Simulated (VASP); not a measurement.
# PbI2: stress against strain

PbI2 (1T layered, P-3m1, 48.468 Å³/atom and stress up to 0.05 GPa in the relaxed cell, c along z) under an equal strain ε along x and y, with z held. PBE in VASP (plane waves, PAW), 480 eV, 8×8×6 Γ-centred mesh, Gaussian smearing 0.05 eV; ions are relaxed, or left where forces stay under 0.02 eV/Å, within the symmetry of each cell. Against the start cell, which lies near the measured one, the relaxed cell differs by 15.7 % in volume and 9.9 % in c; the values below rest on it. Stress is positive for a compressed cell.

Here s stands for strain and y for stress xx.

| strain (%) | stress xx (GPa) |
|---|---|
| -1.50 | 0.38 |
| -1.00 | 0.25 |
| -0.50 | 0.12 |
| 0.00 | -0.05 |
| 0.50 | -0.12 |
| 1.00 | -0.24 |
| 1.50 | -0.35 |
| 3.00 | ? |

Q: Using a straight line, estimate the missing y at s = 3.00 from the other rows, showing the fit.

A: Means: s 0, y -0.001. About the means, the sum of products is -1.7050 and the sum of squares of s is 7.0000; the slope is their ratio. Least squares gives y = -0.001 - 0.2436·s. Residuals (row less fit): 0.016, 0.007, -0.001, -0.049, 0.003, 0.005, 0.016; standard error 0.024 (degrees of freedom: 5). The large residual at s = 0 comes from the one run whose ions were left in place, while those of the strained cells were relaxed further; it does not change the slope, but it makes up most of the scatter. The slope gives the elastic constants C11 + C12 = 24.4 ± 0.9 GPa (± standard error of the fit, which holds the terms cut off). At the withheld row, y = -0.001 - 0.2436 × 3.0 = -0.732 GPa. The calculation gives -0.66 GPa, 0.072 GPa above the prediction (6.9 % of the range of y in the table). The row lies outside the fitted rows, so this is an extrapolation. From the scatter of the fitted rows alone, a prediction at this place has a standard error of 0.038 GPa, so the miss is 1.9 times that; the offset row at s = 0 inflates this standard error, and against the scatter of the other rows the miss is much more significant.

A polynomial of degree 2 through the 12 other runs of the series gives -0.64 there, so most of the miss is curvature that the fit leaves out. Spin-orbit coupling is left out, which can shift these values for the heavy elements here. For PbI2: without a dispersion term in the relaxation, distances and binding between the weakly bound layers, chains or molecules are unreliable, and so is what depends on them. Rows are the converged runs of the series near zero and its far end; series whose fitted rows scatter by over a few per cent of the range, as at a crossing or softening among them, aren't shown in this form. Most that stay on the fit to the last digits aren't either.
